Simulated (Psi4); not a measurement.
Psi4 1.11, TPSS/def2-tzvp: Au(SH)(C2H4) (C=C.[SH][Au]), 9 atoms. The geometry is a generated start, not checked to be a minimum at this level.

| Item | Result |
|---|---|
| task | energy |
| method | tpss |
| basis | def2-tzvp |
| memory | 3 GB |
| maxiter | 100 |
| keys of the molecule block | symmetry c1 |
| scf_type | df (default) |
| guess | auto, which took SAD (default) |
| scf_initial_accelerator | adiis (default) |
| e_convergence | 1e-06 (default) |
| d_convergence | 1e-06 (default) |
| dft_radial_points | 75 (default) |
| dft_spherical_points | 302 (default) |
| effective core potentials | those of the basis set, past Kr |
| basis functions | 169 |
| grid points | 194581 |

```xyz
9

Au     0.5608     0.7160    -0.1347
S      1.8441     2.5970    -0.2379
H      1.4024     3.1662     0.8643
C     -0.5571    -1.0367    -0.7672
C     -0.5974    -0.9523     0.5973
H     -1.3806    -0.6929    -1.3711
H      0.1373    -1.6997    -1.2592
H      0.0511    -1.5553     1.2113
H     -1.4606    -0.5423     1.0972
```

Charge 0 and multiplicity 1 are set for this test and not shown to be the ground state.

One run each on 2 threads. Values of diis_max_vecs tried: 3, 6, 10 (default), 20.

Question: Which value of diis_max_vecs needs the fewest SCF iterations, and what happens away from it?

Answer: Fewest SCF iterations, within one of each other: 6 with 12, 10 (default) with 12, 20 with 12. The count rises to 21 at 3. All converge to one solution.

```csv
diis_max_vecs,SCF iterations,end
3,21,same solution
6,12,same solution
10 (default),12,same solution
20,12,same solution
```
